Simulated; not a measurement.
# Contacts to MgO-rs (111, O face)

Plane-wave PAW runs of the program at PBE, 420 eV, without spin–orbit coupling and spin-polarised for magnetic metals alone: periodic stacks cut from bulk faces, the metal strained to the host (listed as the mean of its two in-plane strains, which differ for TaN and In), one local minimum each, barriers from the potential line-up.

| metal face | host face | atoms; faces of host | metal; metal's strain (%) |
|---|---|---|
| (1) TaN-e (100) | MgO-rs (111) | 32; O/O | Ta/Ta; +1.3 |
| (2) WC (001) | MgO-rs (111) | 18; O/O | W/W; +2.9 |
| (3) Cu (111) | MgO-rs (111) | 53; O/O | Cu/Cu; +1.5 |
| (4) In (101) | MgO-rs (111) | 56; O/O | In/In; +2.5 |
| (5) Pb (111) | MgO-rs (111) | 56; O/O | Pb/Pb; -2.5 |

Task: Estimate the barriers, and say how widely the hole barrier spreads over these metals and faces.

Result: 
```
metal face          host face  atoms; faces of host | metal; metal's strain (%)  hole barrier (eV)  electron barrier (eV)
---------------  ------------  ------------------------------------------------  -----------------  ---------------------
(1) TaN-e (100)  MgO-rs (111)                             32; O/O | Ta/Ta; +1.3               2.62                   1.84
(2) WC (001)     MgO-rs (111)                               18; O/O | W/W; +2.9               2.06                   2.40
(3) Cu (111)     MgO-rs (111)                             53; O/O | Cu/Cu; +1.5               0.96                   3.51
(4) In (101)     MgO-rs (111)                             56; O/O | In/In; +2.5               1.62                   2.84
(5) Pb (111)     MgO-rs (111)                             56; O/O | Pb/Pb; -2.5               1.31                   3.15
```

The hole barrier spans 1.66 eV, from 0.96 to 2.62 eV.
